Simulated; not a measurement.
Consider a 32-atom cell of (Ge,Sn) started in the diamond structure, site fractions Ge 0.625, Sn 0.375, short-range order +0.33 among the nearest mixed sites of the first mixed sublattice (0 is random, a negative value favours unlike neighbours), space group P1 at the end. Its start:

```xyz
32
Lattice="-6.0839 6.0818 6.0940 6.0786 -6.0832 6.0902 6.1048 6.1042 -6.0954" Properties=species:S:1:pos:R:3 pbc="T T T"
Sn     5.9406     2.9318    -2.8659
Sn     6.0037    -0.1432    -0.0896
Ge     6.1495    -3.0043     2.7240
Sn     3.2438     6.1898    -2.8815
Ge     0.3958    -0.0004     0.0548
Ge     3.1273     2.9471     0.1735
Ge     3.1554     0.1469     2.8745
Ge     5.9864     3.2885     3.2424
Sn     3.1891    -2.8953     6.2011
Sn    -0.3115     6.0824    -0.0588
Ge     0.0467     2.9014     3.0397
Sn     3.0878     5.8559     3.0210
Ge    -0.1213     0.1306     6.2529
Ge     2.8805     2.7908     6.0144
Ge    -3.2169     6.0775     3.0247
Ge    -2.9242     3.2602     5.8880
Sn     1.4972    -1.1828     4.5361
Sn     7.4183     1.6270     1.6524
Sn     1.5303     4.3606    -1.4574
Ge    -1.3556     1.6916     4.7270
Ge     1.5851     1.5827     1.5809
Ge     4.7301     4.4525     1.3929
Ge     4.4393     1.6722     4.3916
Ge    -4.5076     4.5991     4.5141
Ge    -1.4486     4.6201     1.9631
Sn     1.6890     7.7426     1.3315
Ge     1.4907     4.2927     4.5482
Sn     4.8163    -4.5992     4.5238
Ge     1.5228     1.4302     7.5912
Sn     4.5100     4.5781    -4.9363
Ge     4.2214     1.3807    -1.4734
Ge     4.4236    -1.5746     1.5640
```

The mixing enthalpy is taken against the end members in the diamond type, relaxed in the same cell and mesh.

These are PBE (plane waves to 420 eV, PAW) values and carry that method's errors. Scalar-relativistic, without spin–orbit coupling. Its k-point mesh 3×3×3, Fermi–Dirac width 0.01 eV.

```json
[
 {"end member": "Ge", "weight": "0.625", "volume per atom (Å³)": "23.89", "PBE gap (eV)": "0.00"},
 {"end member": "Sn", "weight": "0.375", "volume per atom (Å³)": "36.76", "PBE gap (eV)": "0.00"}
]
```

Task: Predict the alloy's volume, bond lengths, mixing enthalpy and gap.

Result: 
| Property | Value |
|---|---|
| volume per atom | 28.38 Å³ |
| Ge–Ge bonds (within 1.22 times the sum of covalent radii) | 2.550 Å on average, from 2.491 to 2.616 (30) |
| Ge–Sn bonds (within 1.22 times the sum of covalent radii) | 2.676 Å on average, from 2.648 to 2.724 (20) |
| Sn–Sn bonds (within 1.22 times the sum of covalent radii) | 2.818 Å on average, from 2.793 to 2.849 (14) |
| mixing enthalpy per site of the mixed sublattice | 55 meV |
| departure of the mean lattice parameter from Vegard's line | under 0.15 %, inside the noise of the relaxations |
| PBE gap over the mesh and listed points off it | closed or nearly so |
